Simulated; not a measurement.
zinc blende CdTe, (001) cell, strained to HgSe (held in plane at the lattice of HgSe): strain -5.37 and -5.37 % in plane, +6.72 % along the normal after relaxing.

```
CELL_PARAMETERS angstrom
      4.42790     0.00000     0.00000
      0.00000     4.42790     0.00000
      0.00000     0.00000     7.06194
ATOMIC_POSITIONS crystal
  Cd 0.00000 0.00000 0.00000
  Te 0.50000 0.00000 0.25000
  Cd 0.50000 0.50000 0.50000
  Te 0.00000 0.50000 0.75000
```

Levels used, each named beside its values: PBE (plane waves to 420 eV, PAW); r2SCAN (plane waves to 500 eV, PAW); PBE with spin-orbit coupling (plane waves to 420 eV, PAW); HSE06 (plane waves to 420 eV, PAW); HSE06 with spin-orbit coupling (plane waves to 420 eV, PAW). Geometries and values that name no level are of the first. Values not marked SOC have no spin–orbit coupling. Its k-point mesh 7×7×5, Fermi–Dirac width 0.01 eV. HSE06 ran on meshes of its own (5×5×3, 4×4×3); its edges and gaps are taken over the mesh and over extra points off it, mostly where PBE has its edges.

All levels ran on one geometry.

```csv
level,mesh,gap (eV),valence edge over the mean potential (eV),conduction edge (eV)
PBE,7×7×5,0.50,0.27,0.77
r2SCAN,7×7×5,1.00,0.02,1.02
HSE06,5×5×3,…,…,…
PBE+SOC,7×7×5,0.23,0.54,0.78
HSE06+SOC,4×4×3,…,…,…
```

Task: Some entries are withheld; supply them.

Result: 
- HSE06, gap (eV): 1.35
- HSE06, valence edge over the mean potential (eV): -0.21
- HSE06, conduction edge (eV): 1.14
- HSE06+SOC, gap (eV): 1.05
- HSE06+SOC, valence edge over the mean potential (eV): 0.10
- HSE06+SOC, conduction edge (eV): 1.15
